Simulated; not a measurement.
Consider KI in the rock salt structure (space group Fm-3m, No. 225; a = 7.181 Å). Axes: x, y, z lie along the cube axes.

All numbers come from PBE, spin-orbit coupling left out.

Base values:

Band gap: 3.86 eV
Valence-band top at Γ: 0.00, 0.00, 0.00 eV

Modification: a free-standing slab of 6 layers (12 atoms, 2 a layer) is cut normal to the z axis, with 15 Å of vacuum and the in-plane cell held at bulk.

Q: Estimate the effect on the band gap, excess energy per area of both faces, gap character and valence-band top at Γ.

A: The band gap goes up by 0.038 eV to 3.89 eV; the excess energy per area of both faces (slab less bulk energy over the cell's area: twice a surface energy) comes out as 0.17 J/m²; the gap character is direct at Γ; the valence-band top at Γ (three highest levels, from the VBM) goes from 0.00, 0.00, 0.00 eV to 0.00, 0.00, -0.02 eV.

The excess energy carries the mismatch between the slab's and the bulk's meshes. Spin-orbit coupling, missing from the scalar runs, can matter with I. Stability against distortions was not tested. k-point labels follow each cell's own Brillouin zone.
